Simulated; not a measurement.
**SnTe: response to strain**

Base system: SnTe in the rock salt structure (space group Fm-3m, No. 225; a = 6.4093 Å). Axes: x, y, z lie along the cube axes.

Strains are applied to the cell and any free atomic positions relax; under biaxial strain the out-of-plane vector relaxes too.

Calculations: PBE (plane waves to 420 eV, PAW, spin-orbit coupling left out).

Notes on the quantities. energy relative to the base: free energy F; pressure: mean of the normal stresses, compression positive.

```tsv
change	energy relative to the base	volume per atom	pressure
base	0 meV/atom	32.91 Å³	0.0 GPa
biaxial strain −1.50 %, plane normal [001], relaxed out of plane	+5.8 meV/atom	31.96 Å³	1.3 GPa
biaxial strain −1.00 %, plane normal [001], relaxed out of plane	(withheld)	(withheld)	(withheld)
biaxial strain −0.50 %, plane normal [001], relaxed out of plane	+0.6 meV/atom	32.59 Å³	0.4 GPa
biaxial strain +0.50 %, plane normal [001], relaxed out of plane	+0.6 meV/atom	33.23 Å³	-0.38 GPa
biaxial strain +1.00 %, plane normal [001], relaxed out of plane	+2.3 meV/atom	33.55 Å³	-0.73 GPa
biaxial strain +1.50 %, plane normal [001], relaxed out of plane	+5.1 meV/atom	33.88 Å³	-1.07 GPa
biaxial strain +2.00 %, plane normal [001], relaxed out of plane	+9.0 meV/atom	34.20 Å³	-1.38 GPa
biaxial strain +2.50 %, plane normal [001], relaxed out of plane	+14 meV/atom	34.52 Å³	-1.66 GPa
biaxial strain +3.00 %, plane normal [001], relaxed out of plane	+19 meV/atom	34.85 Å³	-1.93 GPa
```

Complete the table.


- biaxial strain −1.00 %, plane normal [001], relaxed out of plane, energy relative to the base: +2.5 meV/atom
- biaxial strain −1.00 %, plane normal [001], relaxed out of plane, volume per atom: 32.27 Å³
- biaxial strain −1.00 %, plane normal [001], relaxed out of plane, pressure: 0.8 GPa

Whether these cells are dynamically stable was not tested. All final runs are without spin polarisation.

The program is a first-principles code.
